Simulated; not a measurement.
A 55-atom cell of H interstitial in NiAl (Pm-3m), charge 0, off equilibrium (a step of a relaxation). Computed with PBE, PAW (plane waves to 420 eV). 4×4×4 shifted k-points, no spin polarisation. The relaxation began from host sites. No random moves were made, so the site's symmetry is held. Other starts of this defect can end lower.

```
55
Lattice="8.679 0.000 0.000 0.000 8.679 0.000 0.000 0.000 8.679" Properties=species:S:1:pos:R:3 pbc="T T T"
Al     1.538     1.501     1.446
Ni     0.000    -0.026    -0.057
Al     1.453     1.456     4.344
Ni     0.000    -0.026     2.950
Al     1.453     1.456     7.228
Ni     0.000     0.002     5.786
Al     1.446     4.346     1.446
Ni     0.000     2.913    -0.004
Al     1.443     4.347     4.343
Ni     0.000     2.913     2.897
Al     1.443     4.347     7.229
Ni     0.000     2.897     5.786
Al     1.477     7.206     1.446
Ni     0.000     5.803    -0.001
Al     1.459     7.227     4.351
Ni     0.000     5.803     2.893
Al     1.459     7.227     7.221
Ni     0.000     5.792     5.786
Al     4.340     1.453     1.446
Ni     2.897    -0.001    -0.001
Al     4.340     1.447     4.345
Ni     2.897    -0.001     2.894
Al     4.340     1.447     7.227
Ni     2.893     0.005     5.786
Al     4.340     4.347     1.446
Ni     2.908     2.914    -0.018
Al     4.340     4.347     4.351
Ni     2.908     2.914     2.911
Al     4.340     4.347     7.221
Ni     2.894     2.901     5.786
Al     4.340     7.230     1.446
Ni     2.901     5.779    -0.009
Al     4.340     7.236     4.343
Ni     2.901     5.779     2.901
Al     4.340     7.236     7.229
Ni     2.896     5.786     5.786
Al     7.141     1.501     1.446
Ni     5.782    -0.001    -0.001
Al     7.226     1.456     4.344
Ni     5.782    -0.001     2.894
Al     7.226     1.456     7.228
Ni     5.786     0.005     5.786
Al     7.233     4.346     1.446
Ni     5.771     2.914    -0.018
Al     7.236     4.347     4.343
Ni     5.771     2.914     2.911
Al     7.236     4.347     7.229
Ni     5.785     2.901     5.786
Al     7.202     7.206     1.446
Ni     5.778     5.779    -0.009
Al     7.220     7.227     4.351
Ni     5.778     5.779     2.901
Al     7.220     7.227     7.221
Ni     5.783     5.786     5.786
H      0.000     0.477     1.446
```

**Question.** Which atoms (counted from 1) feel the largest forces, and how much energy is released by the end of this relaxation?

**Answer.** 
```csv
atom,Fx,Fy,Fz,size (eV/Å)
H55,0.00,-0.42,0.00,0.42
Ni2,0.00,0.08,-0.20,0.22
Ni4,0.00,0.08,0.20,0.22
Al1,-0.06,0.10,0.00,0.12
Al37,0.06,0.10,0.00,0.12
```
Relaxation lowers the energy by 0.15 eV.
